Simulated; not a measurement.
Surface dipole against coverage: K on fcc Ir (100)

One K atom in each cell of a four-layer slab of fcc Ir (100), started at a fourfold hollow site; the surface is the unreconstructed 1×1 one, whereas real clean Ir (100) reconstructs to a quasi-hexagonal top layer; the adatom and the upper two layers relax, with a dipole correction. Δφ is the change of the top face's work function against the clean slab's 5.53 eV. By the Helmholtz relation an adatom's dipole is μ = |Δφ|/(0.377 eV × n) in debye, for n adatoms per nm². In Topping's model neighbouring dipoles depolarise each other, so that 1/μ = (1 + 9α·n^(3/2))/μ0 is a line in x = n^(3/2). Level of theory: PBE (plane waves to 420 eV, PAW). All cells sample the k points of the 1×1 cell's 12×12×1 mesh, with Fermi-Dirac smearing of 0.1 eV (energies taken to zero smearing), without spin polarisation or spin-orbit coupling.

```csv
cell,x (nm⁻³),1/μ (1/D),n (nm⁻²),Δφ (eV)
4×3,1.17,0.194,1.11,-2.15
3×3,1.80,0.206,1.48,-2.71
4×2,2.16,0.222,1.67,-2.84
3×2,3.31,0.238,2.22,-3.51
2×2,6.10,?,3.34,?
```

Task: Using a straight line, estimate the missing 1/μ at x = 6.10 from the other rows, showing the fit.

Result: With u = x - 2.1, the rows have u = -0.9300, -0.3000, 0.0600, 1.2100. Means: u 0.010000, 1/μ 0.2150. About the means, the sum of products is 0.050480 and the sum of squares of u is 2.4222; the slope is their ratio. Least squares gives 1/μ = 0.2148 + 0.02084·u. Residuals (row less fit): -0.0014, -0.0025, 0.0059, -0.0020; standard error 0.0049 (degrees of freedom: 2). At x = 0 the line gives 1/μ0 = 0.171, so a lone adatom carries about 5.8 D, its positive end outward; slope over intercept is 9α, which puts α at roughly 14 Å³, a figure that hangs on Δφ's last digit. At the withheld row, u = 4.0000, so 1/μ = 0.2148 + 0.02084 × 4.0000 = 0.2982 1/D. The calculation gives 0.305 1/D, 0.0068 1/D above the prediction (6.1 % of the range of 1/μ in the table). The row lies outside the fitted rows, so this is an extrapolation.

The model takes a square or triangular net of point dipoles; the 4×2, 3×2 and 4×3 nets are stretched, and dense layers bond among themselves. Only series are tabulated where Δφ keeps its sign and exceeds 0.12 eV, and the fitted rows scatter about the line by under a tenth of the table's range (standard error).

As a change of work function, the prediction is 0.377 × 3.34/0.298 = 4.23 eV in size, against 4.13 eV from the run.

Each row is one calculation, so residuals can be the form's limits or numerical noise.
